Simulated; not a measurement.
## NiSi2: thickness series

The reference is NiSi2 (space group Fm-3m, No. 225; a = 5.4445 Å; non-magnetic). Axes: x, y, z lie along the cube axes.

Free-standing slabs (3 atom(s) a layer) normal to [111] with 15 Å of vacuum; in-plane cell held at bulk.

All numbers come from PBE, no spin-orbit coupling.

Notes on the quantities. excess energy per area of both faces: slab less bulk energy over the cell's area: twice a surface energy; uncertain by up to 0.2 J/m².

| variant | excess energy per area of both faces | shortest interatomic distance | change of the spacing d23 from its bulk value of 0.786 Å | change of the spacing d12 from its bulk value of 0.786 Å |
|---|---|---|---|---|
| base | – | 2.358 Å | – | – |
| 1 layer | – | 2.292 Å | – | -29.1 % |
| 2 layers | 2.1 J/m² | 2.326 Å | -11.2 % | -12.7 % |
| 3 layers | 2.0 J/m² | 2.317 Å | -8.6 % | -11.2 % |
| 4 layers | 2.0 J/m² | 2.315 Å | -8.1 % | -10.3 % |
| 5 layers | 2.0 J/m² | 2.320 Å | -7.9 % | -9.6 % |
| 6 layers | 2.1 J/m² | 2.313 Å | -9.2 % | -9.4 % |

The excess energy carries the mismatch between the slab's and the bulk's meshes. No phonon test of stability was made. Starting moments died away, wholly or in part, for the base; another magnetic solution may exist. The final runs are not spin-polarised.
